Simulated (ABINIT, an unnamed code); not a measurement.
An unnamed-code input for a self-consistent single point of SnF3 (Fm-3m, 8 atoms in the cell) (DFT, PBEsol, plane waves, PAW files made with PBE):

Unnamed-code input:
```yaml
crystal:
  lattice:
    - [0.000000, 4.312444, 4.312444]
    - [4.312444, 0.000000, 4.312444]
    - [4.312444, 4.312444, 0.000000]
  atoms:
    - { symbol: Sn, position: [0.500000, 0.500000, 0.500000] }
    - { symbol: Sn, position: [0.000000, 0.000000, 0.000000] }
    - { symbol: F, position: [0.728190, 0.271810, 0.728190] }
    - { symbol: F, position: [0.271810, 0.728190, 0.271810] }
    - { symbol: F, position: [0.728190, 0.271810, 0.271810] }
    - { symbol: F, position: [0.271810, 0.728190, 0.728190] }
    - { symbol: F, position: [0.728190, 0.728190, 0.271810] }
    - { symbol: F, position: [0.271810, 0.271810, 0.728190] }
kpoints:
  mp_grid: { grid: [6, 6, 6] }
hamiltonian:
  xc: pbesol
  pseudopotentials: { paw: { folder: ./paw }, kind: paw }
scf:
  occupations: { method: fermi_dirac, width: 0.0037 Ry }
output:
  forces: true
  eigenvalues: true
  stress: true
```

**Question.** Translate this input to ABINIT.

**Answer.** One input that does it (others would too):

```
# SnF3, PseudoDojo nc-sr-04 PBEsol standard
pp_dirpath "./"
pseudos "Sn.upf, F.upf"
acell 6.0987167918 6.0987167918 6.0987167918 Angstrom
rprim
         0.0000000000    0.7071067812    0.7071067812
         0.7071067812    0.0000000000    0.7071067812
         0.7071067812    0.7071067812    0.0000000000
natom 8
ntypat 2
znucl 50 9
typat 1 1 2 2 2 2 2 2
xcart
         4.3124440000    4.3124440000    4.3124440000
         0.0000000000    0.0000000000    0.0000000000
         4.3124440000    6.2805571927    4.3124440000
         4.3124440000    2.3443308073    4.3124440000
         2.3443308073    4.3124440000    4.3124440000
         6.2805571927    4.3124440000    4.3124440000
         4.3124440000    4.3124440000    6.2805571927
         4.3124440000    4.3124440000    2.3443308073
      Angstrom
ecut 84 Ry
ixc -116133
occopt 3
tsmear 0.00183747
nband 45
kptopt 1
ngkpt 6 6 6
nshiftk 1
shiftk 0 0 0
nstep 100
tolvrs 1.0e-10
prtwf 0
prtden 0
prtvol 1
enunit 2
```

Basis, cutoffs, solver keys and any potentials are the target program's own. This input uses DFT, PBEsol, plane waves, norm-conserving pseudopotentials (PseudoDojo nc-sr-04 PBEsol standard). The width in Ry is rounded to four decimals.

The starting cell comes from a database of computed structures (which also holds hypothetical and non-ambient phases and stackings), without a prior relaxation at this level. Its lattice was rescaled by a random factor within 2.5 % of one.
